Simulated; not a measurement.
TiSi2, response to strain

Start from TiSi₂ (space group Fddd, No. 70).

```
TiSi2
1.0
    0.00000     4.13243     4.28241
    2.40310     0.00000     4.28241
    2.40310     4.13243     0.00000
Si Ti
4 2
Cartesian
  2.40310   5.47970   4.28241
  2.40310   2.78515   4.28241
  3.60465   4.85136   6.42361
  3.60465   7.54592   6.42361
  0.00000   0.00000   0.00000
  1.20155   2.06621   2.14120
```

Cartesian axes are those of the cell as printed.

Strains are applied to the cell and any free atomic positions relax; under biaxial strain the out-of-plane vector relaxes too.

The values are results of Kohn–Sham DFT with the PBE functional, run with PAW and 420 eV plane waves, spin-orbit coupling left out, earlier PAW set, not measurements.

Notes on the quantities. energy relative to the base: free energy F; pressure: mean of the normal stresses, compression positive.

```tsv
change	energy relative to the base	pressure	volume per atom
base	0 meV/atom	0.0 GPa	14.18 Å³
biaxial strain +0.90 %, plane normal [001], relaxed out of plane	+2.1 meV/atom	-1.8 GPa	14.39 Å³
biaxial strain +3.24 %, plane normal [001], relaxed out of plane	+26 meV/atom	-5.7 GPa	14.97 Å³
tensor shear ε_xy = +0.78 %	+1.2 meV/atom	0.0 GPa	14.17 Å³
```

Without a gap, meshes like the base's 13×13×13 leave anisotropic stresses uncertain by several tenths of a GPa, and small strain energies with them. Whether these cells are dynamically stable was not tested. All final runs are without spin polarisation.
